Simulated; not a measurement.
Start from Ba in the bcc (W type) structure (space group Im-3m, No. 229; a = 5.0241 Å; relaxed with 0.1 eV smearing). Axes: x, y, z lie along the cube axes.

Structures relaxed with the program, PBE, PAW, cutoff 420 eV, no SOC.

Base:

Simulated powder pattern, Co Kα, λ = 1.79026 Å (kinematic, ideal powder, no thermal factors, no anomalous dispersion; the 8 strongest lines at most, above 2 %, up to 2θ = 90°):

```json
[
 {"2θ (°)": "29.19", "I/Imax (%)": "100", "hkl": "(110)"},
 {"2θ (°)": "41.75", "I/Imax (%)": "19", "hkl": "(200)"},
 {"2θ (°)": "51.75", "I/Imax (%)": "42", "hkl": "(211)"},
 {"2θ (°)": "60.52", "I/Imax (%)": "13", "hkl": "(220)"},
 {"2θ (°)": "68.58", "I/Imax (%)": "18", "hkl": "(310)"},
 {"2θ (°)": "76.22", "I/Imax (%)": "4.6", "hkl": "(222)"},
 {"2θ (°)": "83.62", "I/Imax (%)": "22", "hkl": "(321)"}
]
```

After one change:

Simulated powder pattern, Co Kα, λ = 1.79026 Å (kinematic, ideal powder, no thermal factors, no anomalous dispersion; the 8 strongest lines at most, above 2 %, up to 2θ = 90°):

```
2θ (°)  I/Imax (%)
------  ----------
29.19           52
29.65          100
41.75           20
52.04           43
52.91           20
61.57           13
83.85           12
84.53           11
```

Task: Which change produced these results?
A) uniaxial strain ε_zz = −3.00 %
B) uniaxial strain ε_zz = −1.50 %
C) uniaxial strain ε_zz = +1.00 %
D) uniaxial strain ε_zz = +2.50 %

Result: A, uniaxial strain ε_zz = −3.00 %. Its volume per atom is 61.51 Å³ against 63.41 Å³, and its space group is I4/mmm (No. 139).

Stability against distortions was not tested.
